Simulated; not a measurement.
Base system: SnSe2 in the CdI2 type structure (space group P-3m1, No. 164; a = 3.826 Å, c = 6.231 Å; layered, stacked along the Cartesian z axis). Axes: x lies along a and z along c of the hexagonal cell.

Method: DFT with r2SCAN+rVV10, PAW potentials and a 500 eV plane-wave cutoff, no spin-orbit coupling.

Modification: biaxial strain +3.73 %, plane normal [001], relaxed out of plane (Cartesian); in-plane vectors clamped, the third vector and the atoms free.

Question: How does this affect the in-plane stress?

Answer: The mean in-plane stress (compression positive) amounts to -4.1 GPa.

Question: Estimate the effect on the electron mass.

Answer: The electron mass comes out as 0.072 mₑ out of plane, 0.100 mₑ in plane (at Γ).

The levels and masses belong to the bands next to the band gap. Effective masses come from finite differences of ±0.01 Å⁻¹. Stability against distortions was not tested.
